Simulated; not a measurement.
A 16-atom cell of (Al,In)As started in the zinc blende structure, site fractions Al 0.125, In 0.875, short-range order -0.14 in the first shell of the mixed sites (0 is random, a negative value favours unlike neighbours), space group F-43m at the end, an ordered arrangement that its symmetry holds. The mixed sublattice has 8 sites.

The mixing enthalpy is taken against the end members in the zinc blende type, relaxed in the same cell and mesh.

Method: PBE (plane waves to 420 eV, PAW). Spin–orbit coupling is left out; PBE gaps are too small against experiment. Its k-point mesh 4×4×4, Fermi–Dirac width 0.01 eV.

```
cell      energy at zero smearing (eV)
--------  ----------------------------
AlAs                        -43156.916
InAs                        -83635.726
AlIn7As8                    -78575.718
```

Question: Work out the mixing enthalpy per mixed site and the interaction parameter Ω of a regular solution.

Answer: With x = 7/8 of the second end member, ΔH = [-78575.718 − 1/8 × (-43156.916) − 7/8 × (-83635.726)] / 8 = 20 meV against the separate end members. Ω = ΔH / x(1 − x) = 179 meV.
